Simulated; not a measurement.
## AlN: response to strain

The reference is AlN in the zinc blende structure (space group F-43m, No. 216; a = 4.378 Å). Axes: x, y, z lie along the cube axes.

Strains are applied to the cell and any free atomic positions relax; under biaxial strain the out-of-plane vector relaxes too.

Computed with PBEsol, without spin-orbit coupling.

Candidates:
(a) biaxial strain −2.08 %, plane normal [111], relaxed out of plane
(b) biaxial strain −0.42 %, plane normal [111], relaxed out of plane
(c) biaxial strain −0.83 %, plane normal [111], relaxed out of plane

Notes on the quantities. energy relative to the base: free energy F.

Task: Order them by energy relative to the base, highest first.

Result: (a) biaxial strain −2.08 %, plane normal [111], relaxed out of plane (+14 meV/atom), (c) biaxial strain −0.83 %, plane normal [111], relaxed out of plane (+2.2 meV/atom), (b) biaxial strain −0.42 %, plane normal [111], relaxed out of plane (+0.6 meV/atom)

Whether these cells are dynamically stable was not tested. This is not the structure that AlN has at room temperature and ambient pressure.
